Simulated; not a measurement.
Consider Ba3PbO in the anti-perovskite structure (space group Pm-3m, No. 221).

Space group Pm-3m (No. 221); a = 5.413 Å, b = 5.413 Å, c = 5.413 Å, α = 90.00°, β = 90.00°, γ = 90.00°

```csv
atom,site,symmetry,x,y,z
Ba,3c,4/mm.m,0.0000,0.5000,0.5000
Pb,1a,m-3m,0.0000,0.0000,0.0000
O,1b,m-3m,0.5000,0.5000,0.5000
```

Levels (PAW): PBEsol (420 eV, without spin-orbit coupling); PBEsol+SOC (420 eV, spin-orbit coupling included).

The geometry is relaxed with PBEsol.

```
Item               Value
---------------  -------
PBEsol pressure  0.0 GPa
```

Problem. How does going to PBEsol+SOC change the pressure?

Solution. The pressure goes from zero to -0.1 GPa.

Single points use the geometry relaxed with PBEsol. The spin-orbit shifts are approximate. No phonon test of stability was made. The runs without spin-orbit coupling are not spin-polarised.
